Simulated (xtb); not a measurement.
xtb 6.7.1, GFN2-xTB: Zr(Cl)2(OSiH3)(Cp) ([SiH3][O][Zr+]([Cl])[Cl].c1cc[cH-]c1), 18 atoms. The geometry is a generated start, not checked to be a minimum at this level.

```yaml
run_flags: --grad
method: GFN2-xTB
"--acc": 1 (default)
"--etemp (K)": 300 (default)
basis_functions: 72
valence_electrons: 56
```

```xyz
18

Zr     0.1276     0.9256     0.0276
Cl    -0.5354     3.0853    -0.3959
Cl     1.6526     1.3700     1.6780
O      1.1931     0.5213    -1.4696
Si     2.6762    -0.0960    -1.3866
H      3.6339     0.8848    -0.8410
H      3.0515    -0.4837    -2.7488
H      2.5949    -1.3011    -0.5069
C     -1.2582    -0.1838     1.7172
C     -0.5686    -1.2010     1.0065
C     -1.0359    -1.1933    -0.3322
C     -1.9984    -0.1573    -0.4538
C     -2.1414     0.4574     0.8178
H     -1.2058    -0.0158     2.7880
H      0.0968    -1.9382     1.4440
H     -0.7885    -1.9239    -1.0955
H     -2.6186     0.0363    -1.3231
H     -2.8757     1.2136     1.0745
```

Charge 0 and multiplicity 1 are set for this test and not shown to be the ground state.

One run each on 1 thread. Values of broydamp tried: 0.02, 0.05, 0.1, 0.2, 0.4 (default), 0.6, 0.8, 1.

Question: Predict the course of the SCC iterations along this series.

Answer: Fewest SCC iterations, within one of each other: 0.4 (default) with 16, 0.6 with 16, 0.8 with 17, 1 with 17. The count rises to 30 at 0.02. All converge to one solution.

| broydamp | SCC iterations | end |
|---|---|---|
| 0.02 | 30 | same solution |
| 0.05 | 24 | same solution |
| 0.1 | 23 | same solution |
| 0.2 | 18 | same solution |
| 0.4 (default) | 16 | same solution |
| 0.6 | 16 | same solution |
| 0.8 | 17 | same solution |
| 1 | 17 | same solution |
